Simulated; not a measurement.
N_Si in silicon (nitrogen started on the Si site and stayed at its centre in both charges; 216-site cell, 2×2×2 shifted sampling). These are PBE, PAW (plane waves to 420 eV) values and carry that method's errors. Total energies of the localised charge states, counted from that of charge +1, and their image corrections (point charge with alignment); the host's valence-band maximum lies at 6.004 eV on the cells' energy zero and its gap is 0.61 eV.

| charge | moment (μB) | E − E(first) (eV) | correction (eV) |
|---|---|---|---|
| +1 | not spin-polarised | 0.000 | 0.062 |
| 0 | 1.0 | 6.354 | 0.000 |

### Question
Derive the transition levels above the valence-band maximum and say which of them are thermodynamic.

### Answer
A level is the Fermi energy at which two charges have equal formation energy: ε(q/q′) = [E(q′) + corr(q′) − E(q) − corr(q)] / (q − q′) − E_VBM.
ε(+1/0) = [(6.354 + 0.000) − (0.000 + 0.062)] / 1 − 6.004 = 0.29 eV
Thermodynamic levels among these on-centre structures, at least 0.1 eV inside the gap: (+1/0) at 0.29 eV. Neutral N_Si is known from EPR to sit off the centre of the site. That structure wasn't reached here, and a lower energy of the neutral charge would move the level down. Charges with a result: +1, 0, −1. Others weren't obtained, and one of them could lie lower, also by skipping a charge. Charge −1 has its level within 0.1 eV of a band edge or past it.
